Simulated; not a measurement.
Start of a relaxation of (Al,Ge)(As,Ge) alloy cell Al7As7Ge2 (zinc blende start), prepared with a machine-learned potential:

```yaml
crystal:
  lattice:
    - [0.00000, 5.73649, 5.73649]
    - [5.73667, -0.00018, 5.73667]
    - [5.73649, 5.73649, 0.00000]
  atoms:
    - { symbol: Al, position: [0.99896, 0.00124, 0.00084] }
    - { symbol: Al, position: [0.99896, 0.00124, 0.49896] }
    - { symbol: Al, position: [0.99866, 0.49880, 0.00127] }
    - { symbol: Ge, position: [0.00008, 0.49977, 0.50008] }
    - { symbol: Al, position: [0.49991, 0.00026, 0.99991] }
    - { symbol: Al, position: [0.50084, 0.00124, 0.49896] }
    - { symbol: Al, position: [0.50127, 0.49880, 0.00127] }
    - { symbol: Al, position: [0.50127, 0.49880, 0.49866] }
    - { symbol: As, position: [0.12635, 0.12480, 0.12442] }
    - { symbol: As, position: [0.12570, 0.12289, 0.62570] }
    - { symbol: As, position: [0.12552, 0.62577, 0.12318] }
    - { symbol: As, position: [0.12552, 0.62577, 0.62552] }
    - { symbol: As, position: [0.62442, 0.12480, 0.12442] }
    - { symbol: As, position: [0.62442, 0.12480, 0.62635] }
    - { symbol: Ge, position: [0.62492, 0.62525, 0.12492] }
    - { symbol: As, position: [0.62318, 0.62577, 0.62552] }
```

All values below come from PBE (plane waves to 420 eV, PAW). Scalar-relativistic, without spin–orbit coupling. Its k-point mesh 4×4×4, Fermi–Dirac width 0.01 eV.

Held fixed: nothing of the cell; free forces relaxed under 0.03 eV/Å.

Question: What does it relax into, and how much energy is released?

Answer: The energy falls by 0.202 eV, and the end has space group R3m, which the start had and the run cannot lower.

```yaml
crystal:
  lattice:
    - [0.00000, 5.74820, 5.74820]
    - [5.75224, -0.00404, 5.75224]
    - [5.74820, 5.74820, 0.00000]
  atoms:
    - { symbol: Al, position: [0.99463, 0.00335, 0.00740] }
    - { symbol: Al, position: [0.99463, 0.00335, 0.49463] }
    - { symbol: Al, position: [0.98653, 0.49758, 0.00794] }
    - { symbol: Ge, position: [0.99883, 0.50351, 0.49883] }
    - { symbol: Al, position: [0.50269, 0.99194, 0.00269] }
    - { symbol: Al, position: [0.50740, 0.00335, 0.49463] }
    - { symbol: Al, position: [0.50794, 0.49758, 0.00794] }
    - { symbol: Al, position: [0.50794, 0.49758, 0.48653] }
    - { symbol: As, position: [0.12868, 0.12596, 0.12268] }
    - { symbol: As, position: [0.12620, 0.12140, 0.62620] }
    - { symbol: As, position: [0.12881, 0.62453, 0.11785] }
    - { symbol: As, position: [0.12881, 0.62453, 0.62881] }
    - { symbol: As, position: [0.62268, 0.12596, 0.12268] }
    - { symbol: As, position: [0.62268, 0.12596, 0.62868] }
    - { symbol: Ge, position: [0.62371, 0.62888, 0.12371] }
    - { symbol: As, position: [0.61785, 0.62453, 0.62881] }
```
